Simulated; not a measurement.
**O on the 1x1 (0001) surface of MoP (cut with top plane Mo), one in a 1x1 cell, started at the site 'over P at depth 1.4 Å'**

Method: PBE (plane waves to 420 eV, PAW).

Slab: 8 atoms, 9.4 Å thick at the start under the adsorbate (thin: gaps and levels are the slab's own); k 10x10x1, smearing 0.1 eV, dipole-corrected; 3 atoms held, the rest relaxed; held to the start's symmetry, so lower structures may exist; no spin, no spin-orbit, no U, no dispersion correction. At the end it is bonded to Mo. In PBE it is, or lies within 0.03 eV of, the lowest of the starts that converged.

The adsorption energy against ½ O2(g) is -3.67 eV and the work function of the top face is 6.52 eV. The change of the work function is 2.39 eV and the change of the step from the bottom to the top vacuum level, against the clean slab comes out as 2.39 eV. The energy released by relaxation comes out as 0.34 eV and the height of the binding atom over the mean of the host atoms within 0.3 Å of the top one is 1.071 Å. The nearest host atoms of the binding atom is Mo at 2.16 Å, P at 2.64 Å, Mo at 4.68 Å and the largest move of a host atom is 0.12 Å. The cost is roughly 60 core-seconds.

A negative adsorption energy means that the adsorbate is more stable on the surface than in its reference.
